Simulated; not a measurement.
Given:

```
CELL_PARAMETERS angstrom
      0.00000     2.27425     2.26288
      2.27425     0.00000     2.26288
      2.27425     2.27425     0.00000
ATOMIC_POSITIONS crystal
  Ga 0.00000 0.00000 0.00000
  N  0.25000 0.25000 0.25000
```

No spin polarisation.

All numbers come from Kohn–Sham DFT with the PBE functional, run with PAW and 420 eV plane waves, scalar-relativistic without spin-orbit coupling. Γ-centred 12×12×12 mesh, Fermi–Dirac width 0.05 eV.

Task: Predict the space group, stress and band gap.

Result: The space group comes out as I-4m2 (No. 119), the stress (xx, yy, zz, yz, xz, xy; compression positive) comes out as (0.67, 0.67, 1.28, 0.00, 0.00, 0.00) GPa and the band gap is 1.56 eV.

The cells carry an imposed strain or load. No phonon test of stability was made. The cell was made from GaN in the zinc blende structure (space group F-43m, No. 216) by this change: uniaxial strain ε_zz = −0.50 %. This is not the structure that GaN has at room temperature and ambient pressure.
